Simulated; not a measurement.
Mg_Zn+V_O in wurtzite ZnO (the name describes the start): one set of geometries, relaxed with PBE, evaluated (PAW, plane waves to 420 eV, 500 eV under r2SCAN) with PBE, r2SCAN.

Cell and caveats: 96-site cell; 2×2×2 shifted k-points; start: the Zn site; O 2.01 Å away, along c; charged states image-corrected; finite-size errors of tenths of an eV; relaxed from one start, so a lower configuration may exist; flagged in the runs: a host whose relaxation on this sampling wasn't shown to rest. Under PBE ε(+2/+1) falls above the host gap, in the conduction band, so it isn't a level in the gap. It also lies above ε(+1/0), so charge +1 is never the most stable there and ε(+1/0) is a level between a metastable charge and the neutral one.

| quantity | PBE | r2SCAN |
|---|---|---|
| host gap (eV) | 0.74 | … |
| ε(+2/+1) above the VBM (eV) | 1.04 | not settled |
| ε(+1/0) above the VBM (eV) | 0.54 | … |
| largest moment on one atom at charge +1 (μB) | 0.02 | … |
| neutral formation energy against hcp Mg, O2 molecule in a box, hcp Zn (eV) | 1.68 | … |

Question: Given the lower rungs, what does r2SCAN give?

Answer: 
- host gap (eV), r2SCAN: 1.17
- ε(+1/0) above the VBM (eV), r2SCAN: 0.97
- largest moment on one atom at charge +1 (μB), r2SCAN: 0.03
- neutral formation energy against hcp Mg, O2 molecule in a box, hcp Zn (eV), r2SCAN: 2.32

The program is a code for electronic structure.
